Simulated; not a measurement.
The slab is alpha-Al2O3(0001), fully hydroxylated, (sqrt3 x sqrt3)R30 cell, 3 oxygen layers, lowest OH layer fixed; cell 8.3 x 8.3 Å at 120°; about 4 Å thick over the host's atoms, 18 atoms held. All values below come from PBE-D3(BJ) (plane waves to 420 eV, PAW). k mesh 1 x 1 x 1. The slab states were run without spin polarisation. Slab thickness, cell and mesh are as stated and are not converged limits. All energies are electronic energies at 0 K, without vibrations. Each state was relaxed from one prepared geometry.

End state of this step: H2O attacks the fragment of SiF4 (twice exchanged) and HF forms. Atoms near the product:

```
atom     x (Å)   y (Å)  z (Å)
------  ------  ------  -----
O(3)    -3.885   4.198  6.303
O(4)    -6.341  -0.025  6.128
O(7)    -4.089   1.295  6.122
O(8)    -6.437   2.788  6.146
Al(11)  -7.165   1.359  5.272
H(52)   -6.051   0.162  7.041
H(54)   -8.762   1.181  7.043
H(55)   -4.696   2.056  6.009
H(56)   -6.609   2.918  7.087
Si(a0)  -3.008   3.414  7.398
F(a1)   -5.903   1.093  8.660
F(a2)   -2.285   4.432  8.450
O(c0)   -3.803   2.484  8.536
H(c1)   -5.051   1.551  8.535
H(c2)   -3.669   2.842  9.428
```

### Question
What energy does it take to move HF into the gas, one a cell, with the surface relaxed behind it, and what are its closest contacts before it leaves?

### Answer
0.66 eV. Its closest contacts to the rest of the cell: H(c1)...O(c0) 1.56 Å, F(a1)...H(52) 1.87 Å, H(c1)...H(c2) 2.09 Å.
